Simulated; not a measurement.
Surface dipole of Cl on the unreconstructed (111) surface of fcc Ag against coverage, at the site 'hollow Ag-Ag-Ag over Ag at depth 4.7 Å', the lowest in the largest cell among the sites where it stayed whole and in place in three cells or more (slabs this thin don't tell apart sites within some 0.05 eV). Each cell holds one Cl; the change of the work function counts from the clean slab in the same cell, the adsorption energy from ½ Cl2(g) (no zero-point or thermal terms).

The numbers are results of PBE (plane waves to 420 eV, PAW), not measurements.

Slabs of 4 planes (7.1 Å), the lower half held, dipole-corrected, Fermi-Dirac smearing 0.1 eV, no spin-orbit coupling.

```csv
area an adsorbate A (Å²),k-mesh,Δφ (eV),E_ads (eV),height (Å),moment of the cell (μB)
29.8,6x6,1.13,-1.49,2.03,no spin
14.9,6x12,1.72,-0.94,1.99,no spin
7.5,12x12,1.98,-0.14,2.15,no spin
```

Problem. Work out the dipole that each adsorbate adds along the outward normal, from the Helmholtz relation, and say how it changes with coverage.

Solution. A sheet of dipoles p at n = 1/A per area shifts the vacuum level, Δφ = −e n p/ε₀, so p = −ε₀ A Δφ/e with ε₀ = 0.005526 e/(V·Å) and 1 e·Å = 4.803 D. A = 29.8 Å²: p = -0.186 e·Å = -0.89 D. A = 14.9 Å²: p = -0.142 e·Å = -0.68 D. A = 7.5 Å²: p = -0.082 e·Å = -0.39 D. The dipole points into the surface at the lowest coverage (positive end inward, raising the work function) and keeps 44 % of that size in the densest layer.

Topping's model of dipoles that weaken each other is not fitted: it wants three cells n × n with a clear dipole that keeps its sign and shrinks with coverage.

Binding. From the thinnest to the densest layer E_ads moves by 1.36 eV: binding is weaker in the densest layer. The k-meshes have the same density in all three cells, but the slabs are thin, which leaves some hundredths of an eV open.
